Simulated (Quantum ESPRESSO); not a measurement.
# Worked example: self-consistent single point of MnCu₄Sn (F-43m, 6 atoms in the cell) in Quantum ESPRESSO

Method of the run: PBEsol, PseudoDojo standard norm-conserving (PBESOL) pseudopotentials (plane waves; Quantum ESPRESSO).

Input as run:

```fortran
&control
 calculation = 'scf'
 prefix = 'pwscf'
 outdir = './tmp'
 pseudo_dir = './'
 tprnfor = .true.
 tstress = .true.
/
&system
 ibrav = 0
 nat = 6
 ntyp = 3
 ecutwfc = 100
 occupations = 'smearing'
 smearing = 'fermi-dirac'
 degauss = 0.0073499
 nspin = 2
 starting_magnetization(1) = 0.267
/
&electrons
 conv_thr = 1e-10
 mixing_beta = 0.4
/
ATOMIC_SPECIES
Mn    54.9380  Mn.upf
Cu    63.5460  Cu.upf
Sn   118.7100  Sn.upf
ATOMIC_POSITIONS alat
Mn    1.060660172    1.060660172    1.060660172
Cu    0.531037193    0.531037193    0.531037193
Cu    0.531037193    0.883176370    0.883176370
Cu    0.883176370    0.883176370    0.531037193
Cu    0.883176370    0.531037193    0.883176370
Sn    0.000000000    0.000000000    0.000000000
K_POINTS automatic
5 5 5  0 0 0
CELL_PARAMETERS angstrom
   0.000000000     3.496725000     3.496725000
   3.496725000     0.000000000     3.496725000
   3.496725000     3.496725000     0.000000000
```

Output (repeated stretches shortened):

```
     Message from routine setup:
     using ibrav=0 with symmetry is DISCOURAGED, use correct ibrav instead
     G-vector sticks info
     --------------------
     sticks:   dense  smooth     PW     G-vecs:    dense   smooth      PW
     Sum        2407    2407    673                78031    78031   11575

     bravais-lattice index     =            0
     lattice parameter (alat)  =       9.3449  a.u.
     unit-cell volume          =     577.0468 (a.u.)^3
     number of atoms/cell      =            6
     number of atomic types    =            3
     number of electrons       =       105.00
     number of Kohn-Sham states=           64
     kinetic-energy cutoff     =     100.0000  Ry
     charge density cutoff     =     400.0000  Ry
     scf convergence threshold =      1.0E-10
     mixing beta               =       0.4000
     number of iterations used =            8  plain     mixing
     Exchange-correlation= PBESOL
                           (   1   4  10   8   0   0   0)

     crystal axes: (cart. coord. in units of alat)
               a(1) = (   0.000000   0.707107   0.707107 )
               a(2) = (   0.707107   0.000000   0.707107 )
               a(3) = (   0.707107   0.707107   0.000000 )

     reciprocal axes: (cart. coord. in units 2 pi/alat)
               b(1) = ( -0.707107  0.707107  0.707107 )
               b(2) = (  0.707107 -0.707107  0.707107 )
               b(3) = (  0.707107  0.707107 -0.707107 )

     ./Mn.upf
     Pseudo is Norm-conserving + core correction, Zval = 15.0
     Using radial grid of 1448 points,  6 beta functions with:

     ./Cu.upf
     Pseudo is Norm-conserving + core correction, Zval = 19.0
     Using radial grid of 1492 points,  6 beta functions with:

     ./Sn.upf
     Pseudo is Norm-conserving + core correction, Zval = 14.0
     Using radial grid of 1630 points,  8 beta functions with:

     atomic species   valence    mass     pseudopotential
     Mn               15.00    54.93800     Mn( 1.00)
     Cu               19.00    63.54600     Cu( 1.00)
     Sn               14.00   118.71000     Sn( 1.00)

     Starting magnetic structure
     atomic species   magnetization
     Mn              0.267
     Cu              0.000
     Sn              0.000

     24 Sym. Ops. (no inversion) found

   Cartesian axes

     site n.     atom                  positions (alat units)
         1        Mn     tau(   1) = (   1.0606602   1.0606602   1.0606602  )
         2        Cu     tau(   2) = (   0.5310372   0.5310372   0.5310372  )
         3        Cu     tau(   3) = (   0.5310372   0.8831764   0.8831764  )
         4        Cu     tau(   4) = (   0.8831764   0.8831764   0.5310372  )
         5        Cu     tau(   5) = (   0.8831764   0.5310372   0.8831764  )
         6        Sn     tau(   6) = (   0.0000000   0.0000000   0.0000000  )

     number of k points=    10  Fermi-Dirac smearing, width (Ry)=  0.0073
                       cart. coord. in units 2pi/alat
        k(    1) = (   0.0000000   0.0000000   0.0000000), wk =   0.0080000
        k(    2) = (   0.1414214   0.1414214  -0.1414214), wk =   0.0640000
        k(    3) = (   0.2828427   0.2828427  -0.2828427), wk =   0.0640000
   [... 7 lines left out ...]

     Dense  grid:    78031 G-vectors     FFT dimensions: (  60,  60,  60)

     Initial potential from superposition of free atoms

     starting charge     104.9969, renormalised to     105.0000

     Self-consistent Calculation

     iteration #  1     ecut=   100.00 Ry     beta= 0.40
     Davidson diagonalization with overlap
     ethr =  1.00E-02,  avg # of iterations =  3.0

     total energy              =   -1885.13647536 Ry
     estimated scf accuracy    <      10.08218780 Ry

     total magnetization       =     1.77 Bohr mag/cell
     absolute magnetization    =     1.86 Bohr mag/cell

     iteration #  2     ecut=   100.00 Ry     beta= 0.40
     Davidson diagonalization with overlap
     ethr =  9.60E-03,  avg # of iterations =  3.0

     total energy              =   -1890.12989206 Ry
     estimated scf accuracy    <      29.71359878 Ry

     total magnetization       =     0.11 Bohr mag/cell
     absolute magnetization    =     0.13 Bohr mag/cell

     iteration #  3     ecut=   100.00 Ry     beta= 0.40
     Davidson diagonalization with overlap
     ethr =  9.60E-03,  avg # of iterations =  4.2

     total energy              =   -1889.12355082 Ry
     estimated scf accuracy    <       6.04763944 Ry

     total magnetization       =     2.54 Bohr mag/cell
     absolute magnetization    =     2.59 Bohr mag/cell

   [... 15 blocks of this kind left out ...]

     iteration # 19     ecut=   100.00 Ry     beta= 0.40
     Davidson diagonalization with overlap
     ethr =  2.09E-11,  avg # of iterations =  2.4

     total energy              =   -1890.53413374 Ry
     estimated scf accuracy    <          2.1E-09 Ry

     total magnetization       =     4.59 Bohr mag/cell
     absolute magnetization    =     4.65 Bohr mag/cell

     iteration # 20     ecut=   100.00 Ry     beta= 0.40
     Davidson diagonalization with overlap
     ethr =  1.97E-12,  avg # of iterations =  2.2

     Magnetic moment per site  (integrated on atomic sphere of radius R)
     atom   1 (R=0.242)  charge= 13.7105  magn=  4.0801
     atom   2 (R=0.205)  charge= 17.6246  magn=  0.0751
     atom   3 (R=0.205)  charge= 17.6246  magn=  0.0751
     atom   4 (R=0.205)  charge= 17.6246  magn=  0.0751
     atom   5 (R=0.205)  charge= 17.6246  magn=  0.0751
     atom   6 (R=0.242)  charge= 11.8731  magn=  0.0056

     End of self-consistent calculation

 ------ SPIN UP ------------

          k = 0.0000 0.0000 0.0000 (  9721 PWs)   bands (ev):

   -96.6411 -96.6258 -96.6258 -96.6258 -65.3822 -54.2762 -54.2277 -54.2277
   -54.2277 -54.2140 -54.2140 -54.1689 -54.1689 -54.1689 -54.1410 -54.1410
   -54.1410 -34.3729 -34.3729 -34.3729  -5.5445  -5.5445  -5.5445  -5.5379
   [... 5 lines left out ...]

          k = 0.1414 0.1414-0.1414 (  9723 PWs)   bands (ev):

   -96.6400 -96.6269 -96.6258 -96.6258 -65.3822 -54.2685 -54.2248 -54.2246
   -54.2246 -54.2117 -54.2117 -54.1729 -54.1729 -54.1689 -54.1517 -54.1425
   -54.1425 -34.3729 -34.3729 -34.3729  -5.5447  -5.5439  -5.5439  -5.5380
   [... 5 lines left out ...]

   [... 8 blocks of this kind left out ...]

 ------ SPIN DOWN ----------

          k = 0.0000 0.0000 0.0000 (  9721 PWs)   bands (ev):

   -96.5688 -96.5535 -96.5535 -96.5535 -61.4540 -54.2056 -54.1455 -54.1455
   -54.1455 -54.1279 -54.1279 -54.0827 -54.0827 -54.0827 -54.0663 -54.0663
   -54.0663 -30.2234 -30.2234 -30.2234  -5.5362  -5.5362  -5.5362  -5.5334
   [... 5 lines left out ...]

          k = 0.1414 0.1414-0.1414 (  9723 PWs)   bands (ev):

   -96.5677 -96.5546 -96.5535 -96.5535 -61.4540 -54.1978 -54.1428 -54.1422
   -54.1422 -54.1257 -54.1257 -54.0868 -54.0868 -54.0827 -54.0769 -54.0677
   -54.0677 -30.2234 -30.2234 -30.2234  -5.5363  -5.5357  -5.5357  -5.5333
   [... 5 lines left out ...]

   [... 8 blocks of this kind left out ...]

     the Fermi energy is    15.9966 ev

!    total energy              =   -1890.53413374 Ry
     estimated scf accuracy    <          7.9E-11 Ry
     smearing contrib. (-TS)   =      -0.00419278 Ry
     internal energy E=F+TS    =   -1890.52994096 Ry

     The total energy is F=E-TS. E is the sum of the following terms:
     one-electron contribution =   -1088.16611009 Ry
     hartree contribution      =     604.13754358 Ry
     xc contribution           =    -264.96361326 Ry
     ewald contribution        =   -1141.53776119 Ry

     total magnetization       =     4.59 Bohr mag/cell
     absolute magnetization    =     4.65 Bohr mag/cell

     convergence has been achieved in  20 iterations

     Forces acting on atoms (cartesian axes, Ry/au):

     atom    1 type  1   force =     0.00000000    0.00000000    0.00000000
     atom    2 type  2   force =     0.00043176    0.00043176    0.00043176
     atom    3 type  2   force =     0.00043176   -0.00043176   -0.00043176
     atom    4 type  2   force =    -0.00043176   -0.00043176    0.00043176
     atom    5 type  2   force =    -0.00043176    0.00043176   -0.00043176
     atom    6 type  3   force =     0.00000000   -0.00000000   -0.00000000

     Total force =     0.001496     Total SCF correction =     0.000002

          total   stress  (Ry/bohr**3)                   (kbar)     P=      -60.41
  -0.00041065   0.00000000  -0.00000000          -60.41        0.00       -0.00
   0.00000000  -0.00041065  -0.00000000            0.00      -60.41       -0.00
  -0.00000000  -0.00000000  -0.00041065           -0.00       -0.00      -60.41

   JOB DONE.
```

The run converged in 20 iterations.

The starting cell comes from a database of computed structures (which also holds hypothetical and non-ambient phases and stackings), without a prior relaxation at this level. With one magnetic atom in the cell only a parallel order is possible. With a pressure of about -6 GPa the cell is away from its equilibrium volume at this level.

Cost on one core of a shared machine: roughly 6 min.
